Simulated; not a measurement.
Step 8 of a relaxation of a melt-quenched model of amorphous In₉Ga₉Zn₉O₃₉W. It is a model cell: composition and starting density were chosen by hand, and all elements were melted together.

```
CELL_PARAMETERS angstrom
      9.58070     0.06962    -0.42668
      0.06962     9.39645     0.10077
     -0.42668     0.10077     9.47085
ATOMIC_POSITIONS crystal
  In 0.09371 0.11875 0.84320
  In 0.74281 0.21147 0.22371
  In 0.91958 0.79880 0.20330
  In 0.38163 0.82981 0.81590
  In 0.57808 0.89271 0.19952
  In 0.44269 0.16918 0.00937
  In 0.23700 0.91527 0.11729
  In 0.17738 0.30686 0.55250
  In 0.56304 0.42389 0.60941
  Ga 0.95465 0.45766 0.07442
  Ga 0.25113 0.47825 0.81144
  Ga 0.80517 0.81200 0.51843
  Ga 0.12227 0.67493 0.54804
  Ga 0.93423 0.48972 0.71111
  Ga 0.75373 0.98061 0.92895
  Ga 0.23321 0.56845 0.20360
  Ga 0.38443 0.73418 0.45502
  Ga 0.87941 0.43900 0.37964
  Zn 0.42851 0.16360 0.38447
  Zn 0.78341 0.28181 0.87910
  Zn 0.09585 0.20455 0.19563
  Zn 0.73094 0.68761 0.82891
  Zn 0.04514 0.75310 0.89213
  Zn 0.60145 0.58439 0.30823
  Zn 0.10052 0.00389 0.44041
  Zn 0.86579 0.16141 0.58213
  Zn 0.60193 0.05447 0.67276
  O  0.61147 0.68405 0.06884
  O  0.53384 0.13360 0.22627
  O  0.60158 0.87208 0.78917
  O  0.74324 0.99763 0.53905
  O  0.06409 0.97909 0.23380
  O  0.72814 0.76626 0.33117
  O  0.81782 0.66373 0.64985
  O  0.28774 0.80607 0.60166
  O  0.61906 0.14422 0.88335
  O  0.76058 0.99222 0.13298
  O  0.38061 0.37369 0.94238
  O  0.22915 0.62225 0.39340
  O  0.22873 0.18672 0.37921
  O  0.32939 0.44514 0.63867
  O  0.87516 0.50902 0.89777
  O  0.10035 0.34411 0.78109
  O  0.34585 0.63157 0.91343
  O  0.68863 0.40426 0.37351
  O  0.22078 0.13801 0.04235
  O  0.42514 0.54283 0.18793
  O  0.58401 0.53276 0.82091
  O  0.54027 0.62398 0.49957
  O  0.86359 0.80582 0.96111
  O  0.07798 0.11325 0.61142
  O  0.13831 0.41209 0.13948
  O  0.62828 0.37503 0.07324
  O  0.99447 0.81269 0.46135
  O  0.49990 0.20862 0.57227
  O  0.39526 0.87044 0.30882
  O  0.12513 0.71811 0.10633
  O  0.87829 0.09008 0.82608
  O  0.78772 0.34492 0.67037
  O  0.01697 0.48416 0.52227
  O  0.89996 0.56344 0.22495
  O  0.91856 0.23824 0.37628
  O  0.17799 0.90752 0.87108
  O  0.43269 0.93632 0.01887
  O  0.10006 0.62312 0.74363
  O  0.89667 0.26597 0.07892
  W  0.51970 0.52455 0.00413
```

Computed with PBE, scalar-relativistic without spin-orbit coupling (plane waves to 420 eV, PAW). Sampling: the zone centre alone; Fermi-Dirac width 0.02 eV; no spin polarisation.

Question: List the forces that the calculation returns.

Answer: 
| atom | Fx | Fy | Fz |
|---|---|---|---|
| In1 | 0.00 | 0.01 | 0.02 |
| In2 | -0.04 | -0.02 | -0.04 |
| In3 | -0.05 | 0.08 | -0.05 |
| In4 | -0.01 | 0.04 | 0.00 |
| In5 | 0.08 | -0.07 | 0.06 |
| In6 | 0.05 | 0.02 | 0.00 |
| In7 | -0.02 | 0.07 | 0.03 |
| In8 | -0.01 | 0.00 | -0.01 |
| In9 | 0.02 | -0.03 | -0.06 |
| Ga10 | -0.04 | -0.03 | -0.03 |
| Ga11 | 0.04 | -0.02 | -0.02 |
| Ga12 | -0.01 | -0.06 | -0.05 |
| Ga13 | -0.01 | 0.06 | 0.00 |
| Ga14 | -0.01 | 0.01 | -0.04 |
| Ga15 | -0.01 | -0.01 | -0.03 |
| Ga16 | -0.01 | -0.01 | 0.05 |
| Ga17 | 0.04 | 0.03 | 0.02 |
| Ga18 | -0.09 | -0.04 | 0.10 |
| Zn19 | 0.00 | -0.02 | -0.01 |
| Zn20 | -0.02 | 0.01 | 0.00 |
| Zn21 | 0.00 | -0.03 | -0.03 |
| Zn22 | -0.01 | 0.01 | -0.01 |
| Zn23 | 0.00 | 0.01 | -0.02 |
| Zn24 | 0.33 | -0.03 | 0.34 |
| Zn25 | -0.01 | -0.03 | -0.01 |
| Zn26 | -0.05 | 0.00 | 0.01 |
| Zn27 | 0.03 | -0.02 | -0.02 |
| O28 | -0.06 | -0.04 | -0.08 |
| O29 | 0.01 | -0.02 | -0.01 |
| O30 | 0.02 | 0.03 | 0.01 |
| O31 | 0.00 | 0.00 | 0.01 |
| O32 | 0.02 | -0.04 | 0.01 |
| O33 | -0.01 | 0.03 | -0.02 |
| O34 | 0.01 | 0.04 | 0.00 |
| O35 | -0.02 | 0.00 | -0.01 |
| O36 | -0.01 | 0.02 | 0.03 |
| O37 | -0.02 | 0.00 | -0.01 |
| O38 | 0.00 | 0.03 | 0.05 |
| O39 | 0.02 | -0.03 | -0.07 |
| O40 | 0.00 | 0.03 | 0.00 |
| O41 | -0.01 | -0.01 | -0.01 |
| O42 | 0.06 | -0.02 | 0.05 |
| O43 | -0.01 | -0.01 | -0.01 |
| O44 | 0.09 | -0.01 | 0.05 |
| O45 | 0.02 | 0.06 | 0.01 |
| O46 | -0.01 | 0.00 | 0.02 |
| O47 | -0.48 | -0.06 | -0.19 |
| O48 | 0.02 | -0.04 | 0.06 |
| O49 | -0.01 | 0.04 | 0.03 |
| O50 | 0.04 | 0.00 | 0.02 |
| O51 | 0.00 | -0.01 | 0.00 |
| O52 | 0.00 | 0.09 | 0.02 |
| O53 | 0.03 | 0.01 | 0.05 |
| O54 | 0.02 | -0.01 | 0.07 |
| O55 | -0.01 | 0.01 | 0.03 |
| O56 | -0.01 | 0.02 | 0.01 |
| O57 | 0.03 | -0.04 | -0.01 |
| O58 | -0.01 | -0.02 | 0.03 |
| O59 | 0.01 | 0.02 | 0.00 |
| O60 | -0.02 | -0.02 | -0.04 |
| O61 | 0.02 | -0.01 | 0.02 |
| O62 | 0.01 | 0.02 | -0.02 |
| O63 | -0.02 | -0.01 | 0.00 |
| O64 | 0.01 | -0.03 | -0.01 |
| O65 | -0.02 | -0.02 | 0.03 |
| O66 | 0.08 | 0.01 | 0.02 |
| W67 | 0.00 | 0.09 | -0.31 |
(forces in eV/Å)
